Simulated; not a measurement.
# Spinel ZnAl₂O₄

Calculation: LC-ωPBE (PAW).

Run with plane-wave cutoff 460 eV, 6×6×6 k mesh, Fermi–Dirac smearing 0.01 eV, scalar-relativistic PAW data made under PBE.

Cell: measured lattice: a = 8.0883 Å, b = 8.0883 Å, c = 8.0883 Å, α = 90.00°, β = 90.00°, γ = 90.00°.

For spinel ZnAl₂O₄, the band gap is 11.59 eV (on the SCF k mesh) (direct).

Note: cell and atoms aren't relaxed at this level (largest force component 0.13 eV/Å, pressure -2.1 GPa).

Computed values are for the static lattice.

Cost on a shared machine: very roughly 9 core-minutes.

The program is an electronic-structure code.
